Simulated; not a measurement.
## Rock-salt LaN

These are r²SCAN+rVV10 (plane waves, PAW) values and carry that method's errors.

Settings: plane-wave cutoff 560 eV, 18×18×18 k mesh, Fermi–Dirac smearing 0.05 eV, scalar-relativistic PAW data made under PBE.

Cell (relaxed at this level):

```cif
data_LaN
_chemical_formula_sum 'La1 N1'
_space_group_name_H-M_alt 'P 1'
_space_group_IT_number 1
_cell_length_a 3.73990
_cell_length_b 3.73990
_cell_length_c 3.73990
_cell_angle_alpha 60.000
_cell_angle_beta 60.000
_cell_angle_gamma 60.000
loop_
_space_group_symop_operation_xyz
  'x, y, z'
loop_
_atom_site_label
_atom_site_type_symbol
_atom_site_fract_x
_atom_site_fract_y
_atom_site_fract_z
_atom_site_occupancy
La1 La 0.00000 0.00000 0.00000 1
N1 N 0.50000 0.50000 0.50000 1
```

For rock-salt LaN, the band gap is 0.12 eV (under three smearing widths, so not firm) and the Γ–Γ gap comes out as 3.54 eV.

Spin–orbit coupling is not included; it can close the smallest gap of 0.12 eV.

Computed values are for the static lattice.
